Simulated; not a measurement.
zinc blende AlP, (001) cell, strained to Si +3.0% (held in plane at the lattice of Si strained by +3 %): strain +2.32 and +2.32 % in plane, -2.34 % along the normal after relaxing.

```
CELL_PARAMETERS angstrom
      3.98511     0.00000     0.00000
      0.00000     3.98511     0.00000
      0.00000     0.00000     5.37923
ATOMIC_POSITIONS crystal
  Al 0.00000 0.00000 0.00000
  P  0.50000 0.00000 0.25000
  Al 0.50000 0.50000 0.50000
  P  0.00000 0.50000 0.75000
```

Methods: PBE (plane waves to 420 eV, PAW); PBE with spin-orbit coupling (plane waves to 420 eV, PAW); HSE06 (plane waves to 420 eV, PAW); HSE06 with spin-orbit coupling (plane waves to 420 eV, PAW). Geometries and values that name no level are of the first. Values not marked SOC have no spin–orbit coupling; PBE gaps are too small against experiment. Its k-point mesh 8×8×6, Fermi–Dirac width 0.01 eV. HSE06 ran on meshes of its own (5×5×4, 4×4×3); its edges and gaps are taken over the mesh and over extra points off it, mostly where PBE has its edges.

All levels ran on one geometry.

```json
[
 {"level": "PBE", "mesh": "8×8×6", "gap (eV)": "1.39", "valence edge over the mean potential (eV)": "2.64", "conduction edge (eV)": "4.04"},
 {"level": "HSE06", "mesh": "5×5×4", "gap (eV)": "2.06", "valence edge over the mean potential (eV)": "2.18", "conduction edge (eV)": "4.24"},
 {"level": "PBE+SOC", "mesh": "8×8×6", "gap (eV)": "1.39", "valence edge over the mean potential (eV)": "2.65", "conduction edge (eV)": "4.04"},
 {"level": "HSE06+SOC", "mesh": "4×4×3", "gap (eV)": "2.06", "valence edge over the mean potential (eV)": "2.19", "conduction edge (eV)": "4.25"}
]
```
